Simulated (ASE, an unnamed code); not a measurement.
One thermal frame of CoSi2 (fluorite type), cell Co32Si64, begun in the crystal structure [in the CHGNet run: it stayed crystalline; mean temperature 300 K (target 300 K); density 4.91 g/cm³], 300 K, computed in the unnamed code (plane waves, PAW) at several levels on the same positions and k-sampling (one point, (1/4, 1/4, 1/4)); no spin polarisation or spin-orbit coupling.

Warnings of the PBEsol run: pseudo functional mismatch. Warnings of the LDA run: pseudo functional mismatch. 

The frame comes from MD with CHGNet (ASE). The base level is PBE (cutoff 420 eV), whose static pressure on this k-sampling is 1.2 GPa. On the run's last frame a denser k-mesh moved the forces by 0.032 eV/Å rms, the static pressure by -0.09 GPa and the free energy by 2 meV/atom, which is about how far such values are converged. CHGNet's forces on these frames are only 0.47 times the DFT ones, so the atoms are displaced more than DFT's own dynamics would at this temperature. That check is the base level's. Differences between levels on one k-sampling err less than the absolute values. Cutoffs of the other levels: 500 eV for r2SCAN, the files' default (420 eV for most) otherwise. Volume per atom 12.98 Å³.

| level | static pressure less the base's (GPa) | rms force change from the base (eV/Å) | cost |
|---|---|---|---|
| PBE | 0 | 0 | (base) |
| r2SCAN | ? | 0.04 | roughly 4 core-minutes |
| PBEsol | ? | 0.03 | roughly 70 core-seconds |
| LDA | ? | ? | about 70 core-seconds (a rough figure) |

Question: Complete the blanks.

Answer: 
- r2SCAN, static pressure less the base's (GPa): -4.6
- PBEsol, static pressure less the base's (GPa): -4.8
- LDA, static pressure less the base's (GPa): -8.7
- LDA, rms force change from the base (eV/Å): 0.07

The unnamed code is a first-principles code.
